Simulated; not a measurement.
Starting geometry of a relaxation of a model of amorphous Si26O36C8, as a machine-learned potential (CHGNet) and a short ab initio anneal left it, thermal displacements included (the thermostat lags, so the frame can be far hotter than the set 300 K). It is a model cell: composition and starting density were chosen by hand, and all elements were melted together.

```xyz
70
Lattice="9.8602 0.0000 0.0000 0.0000 9.8602 0.0000 0.0000 0.0000 9.8602" Properties=species:S:1:pos:R:3 pbc="T T T"
Si     4.1478     5.0838     5.7812
Si     3.6577     7.4163     8.9585
Si     7.0964     1.2209     3.6626
Si     0.8786     2.8134     4.3870
Si     7.7219     4.2328     8.7577
Si     0.5842     1.1860     1.7326
Si     6.8346     5.8902     5.1813
Si     1.2780     8.0834     2.9861
Si     6.6547     6.5393     8.6893
Si     8.3949     4.1287     3.4111
Si     1.9355     1.3602     9.1928
Si     2.7913     0.0509     7.4198
Si     7.3384     9.1550     5.9913
Si     3.9940     8.5264     2.0040
Si     3.2403     3.9574     2.9660
Si     0.8631     5.7996     9.2375
Si     1.9890     3.3708     7.0237
Si     0.5040     8.3187     5.8572
Si     9.8500     5.3459     6.0590
Si     4.4515     8.2315     5.3099
Si     0.6805     5.0836     2.1003
Si     8.8540     1.1874     9.6083
Si     7.0404     8.5023     2.9886
Si     5.0852     3.6913     0.2265
Si     4.5267     1.4387     2.1543
Si     8.9060     8.1049     0.8142
O      1.3701     4.8445     0.6313
O      7.6859     0.1176     2.6478
O      3.7006     0.2242     1.7450
O      7.4607     0.7189     5.2522
O      0.8927     8.9690     4.4346
O      3.6495     7.6184     0.7603
O      0.6727     6.5730     2.8202
O      2.8866     7.7492     3.0873
O      1.5410     8.9678     6.9159
O      0.8136     6.7299     5.8433
O      4.9899     6.6304     8.3700
O      9.7626     6.9196     0.1616
O      3.3522     4.0655     6.7764
O      3.7153     6.6469     5.7458
O      0.2785     9.1053     1.8963
O      7.7117     7.4018     1.7082
O      0.4913     1.5823     3.4875
O      1.5390     2.2210     5.8011
O      4.0023     4.7412     4.2636
O      4.2295     4.4370     1.6093
O      5.9702     0.2070     7.1859
O      5.7591     5.0969     6.1769
O      5.4738     8.2599     2.4511
O      8.9007     4.4411     1.8588
O      3.2472     2.3757     2.9134
O      0.3592     1.2111     8.7846
O      2.2505     6.4619     8.7775
O      5.3999     2.0290     0.9526
O      7.8166     2.6529     8.7301
O      2.3630     2.7080     8.4813
O      3.5572     8.7700     8.2704
O      8.0184     2.5031     3.2949
O      8.9633     8.6961     6.3426
O      8.1082     5.7834     6.0445
O      7.0858     5.2529     3.5707
O      5.5023     1.2040     3.4328
C      7.1049     8.7111     9.0456
C      9.3819     4.9783     8.3517
C      0.4284     4.2951     7.3445
C      6.6320     9.1545     7.8414
C      6.7112     7.8844     4.8440
C      1.4921     4.1927     3.4113
C      8.1489     9.2967     9.6480
C      0.0142     4.3870     4.5024
```

Calculation: PBE, scalar-relativistic without spin-orbit coupling (plane waves to 420 eV, PAW). Sampling: the zone centre alone; Fermi-Dirac width 0.02 eV; no spin polarisation. The cell may change its volume, not its shape.

Cut-offs for bonds: Si-Si 2.60 Å, Si-O 1.92 Å, Si-C 2.19 Å, O-O 1.58 Å, O-C 1.70 Å, C-C 1.78 Å. Two cations that share two anions don't count as bonded, nor two that share one unless they lie closer than Si-Si 2.38 Å, Si-C 2.00 Å, C-C 1.63 Å.

Problem. What does the relaxation do?

Solution. The energy falls by 181 meV/atom in 34 steps, and the largest force component goes from 4.73 to 0.022 eV/Å. The calculation finished and met its thresholds. The volume changes by +7.2 %, to 1027.9 Å³ (the energy change holds a step of up to some meV/atom where a fresh plane-wave basis is taken at the new cell). Stress components of up to 1.7 GPa stay. Mean coordination at one set of cut-offs (all bonded neighbours count, Si-Si and Si-C among them): Si 3.46 to 3.54, O 1.92 to 1.97, C 2.88 to 3.38. A later run seeded with moments lost them.

Problem. How do the atoms move (Å, apart from the cell's own change and a common shift)?

Solution. 
```
atom     dx     dy     dz
----  -----  -----  -----
O32    0.09   0.72  -0.38
O57    0.36  -0.35  -0.56
O54   -0.31   0.32   0.57
Si5    0.53   0.21   0.43
O55    0.45   0.12   0.52
O28   -0.63  -0.19   0.14
Si25  -0.10   0.15   0.62
O62   -0.05   0.28   0.56
O46   -0.60  -0.01   0.11
Si24  -0.34   0.05   0.50
O34   -0.31   0.12  -0.50
O37    0.16  -0.04   0.57
Si12   0.14  -0.38  -0.43
O47    0.08   0.38   0.45
O29    0.19  -0.03   0.56
O27   -0.03   0.43   0.26
C64    0.49   0.00   0.01
O49   -0.23  -0.43  -0.01
Si11   0.06  -0.24  -0.40
O44    0.27   0.28  -0.17
Si23  -0.30  -0.30  -0.04
O39   -0.02   0.40  -0.15
O33   -0.40   0.07  -0.07
C66    0.10   0.32  -0.25
O51   -0.07   0.05   0.38
O40    0.14   0.18  -0.31
Si19  -0.16  -0.26  -0.22
O35    0.04  -0.35  -0.13
O36   -0.12  -0.29  -0.19
O61    0.07  -0.27   0.23
O31   -0.10  -0.33  -0.11
Si20   0.16  -0.05  -0.30
Si16   0.10   0.27   0.19
C70   -0.04  -0.31  -0.13
O38    0.00   0.31  -0.15
Si18   0.04  -0.30  -0.07
O56    0.10  -0.12  -0.26
Si13   0.15  -0.24  -0.11
C63    0.13   0.09  -0.26
Si15  -0.19   0.09   0.20
O58   -0.28  -0.05   0.05
Si4    0.15  -0.19  -0.16
O42    0.10   0.20   0.16
O43    0.07  -0.18  -0.19
O59   -0.01  -0.26  -0.08
Si8   -0.25  -0.07  -0.08
Si1    0.07   0.18  -0.18
O48   -0.01   0.17  -0.17
C67   -0.08  -0.19  -0.10
O30    0.11  -0.19  -0.06
Si9    0.10   0.20  -0.05
Si3   -0.10  -0.08   0.18
Si21  -0.19   0.05   0.10
O53    0.14   0.14   0.09
O60    0.08  -0.20   0.01
Si10  -0.09  -0.17  -0.04
C68   -0.19   0.01   0.00
O45    0.12  -0.10  -0.10
Si26   0.00   0.18   0.06
O52    0.00  -0.10  -0.13
Si17   0.09   0.11  -0.08
Si6    0.12  -0.05  -0.09
C69   -0.05   0.14  -0.07
Si22   0.07   0.14   0.03
C65    0.12   0.05  -0.06
Si14  -0.11   0.00  -0.07
Si7    0.11   0.01  -0.06
O41   -0.03  -0.07  -0.07
Si2    0.10   0.02  -0.02
O50   -0.01   0.01   0.07
```
